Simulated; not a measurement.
# Zr: element substitutions

Consider Zr in the hcp (Mg type) structure (space group P6_3/mmc, No. 194; a = 3.184 Å, c = 5.117 Å).

Each row replaces one element on all its sites; cell and atoms are relaxed.

Levels (PAW): PBEsol (420 eV, without spin-orbit coupling); r2SCAN (500 eV, no spin-orbit coupling); PBEsol+SOC (420 eV, with spin-orbit coupling).

Pressures by level, all at the geometries relaxed with PBEsol:

| case | PBEsol | r2SCAN | PBEsol+SOC |
|---|---|---|---|
| base | 0.0 GPa | 4.6 GPa | 0.0 GPa |
| Zr → Sc | 0.0 GPa | 3.1 GPa | 0.0 GPa |
| Zr → Ti | 0.0 GPa | 4.2 GPa | 0.0 GPa |
| Zr → Zn | 0.0 GPa | 1.3 GPa | 0.0 GPa |

Single points use the geometry relaxed with PBEsol. Their cutoffs differ, which shifts pressures a little. Differences between runs with and without spin-orbit coupling are approximate. Stability against distortions was not tested. The runs without spin-orbit coupling are not spin-polarised.
